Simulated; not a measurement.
The reference is LiH in the rock salt structure (space group Fm-3m, No. 225; a = 4.0071 Å). Axes: x, y, z lie along the cube axes.

Level of theory: plane-wave PAW DFT at the PBE level (unnamed code 420 eV), without spin-orbit coupling.

Base values:

- Band gap: 2.98 eV

It is then changed as follows: uniaxial stress, 5 GPa compression along x; all other stress components relax to zero.

### Question
What does the calculation give for the band gap after the change?

### Answer
The band gap drops by 0.59 eV, from 2.98 eV to 2.39 eV.

### Question
Predict the new energy relative to the base.

### Answer
The energy increases by 6.0 meV/atom.

### Question
What happens to the hole mass?

### Answer
The hole mass comes out as 0.15 mₑ along k, 2.4 mₑ across (at X).

Load acts through the strain it causes; cell and atoms are relaxed under it. Masses are band curvatures over ±0.01 Å⁻¹ around the edge. Along k means along the line from Γ to the band edge. Stability under load was not tested beyond the relaxation.
